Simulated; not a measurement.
# PBE-D3(BJ) against PBEsol-D3(BJ): MoS2, uniaxial strain ε_xx = +1.05 %

Base system: MoS2 in the 3R-MoS2 type structure (space group R3m, No. 160; layered, stacked along the Cartesian z axis).

```xyz
3
Lattice="1.5766 0.9102 5.9971 -1.5766 0.9102 5.9971 0.0000 -1.8204 5.9971" Properties=species:S:1:pos:R:3 pbc="T T T"
Mo     0.0000     0.0000     0.0003
S      0.0000     0.0000    13.5573
S      0.0000     0.0000    10.4302
```

Cartesian axes are those of the cell as printed.

(Cell as relaxed with PBE-D3(BJ).)

Levels (PAW): PBE-D3(BJ) (420 eV, spin-orbit coupling left out); PBEsol-D3(BJ) (420 eV, no spin-orbit coupling).

Each level relaxes its own structure.

```csv
base,PBE-D3(BJ),PBEsol-D3(BJ)
volume per atom,17.21 Å³,16.21 Å³
lattice parameter a,5.959 bohr,5.888 bohr
band gap,0.77 eV,0.50 eV
```

It is then changed as follows: the cell is stretched by 1.05 % along x with no lateral relaxation; the atoms relax in the strained cell.

```json
[
 {"quantity": "shift of the gap caused by the change", "PBE-D3(BJ)": "+0.01 eV", "PBEsol-D3(BJ)": "+0.02 eV"},
 {"quantity": "hole mass", "PBE-D3(BJ)": "0.54 mₑ along x, 0.59 mₑ along y, 1.0 mₑ along z (at T)", "PBEsol-D3(BJ)": "0.42 mₑ along x, 0.47 mₑ along y, 1.2 mₑ along z (at T)"},
 {"quantity": "smallest direct gap", "PBE-D3(BJ)": "1.70 eV", "PBEsol-D3(BJ)": "1.81 eV"},
 {"quantity": "energy relative to the base (free energy F)", "PBE-D3(BJ)": "+1.3 meV/atom", "PBEsol-D3(BJ)": "+1.4 meV/atom"}
]
```

PBE-D3(BJ)'s smallest direct gap lies 0.103 eV below PBEsol-D3(BJ)'s. Neither level is exact; PBEsol-D3(BJ) is the comparison here, not a measurement.

Masses are band curvatures over ±0.01 Å⁻¹ around the edge. No phonon test of stability was made.
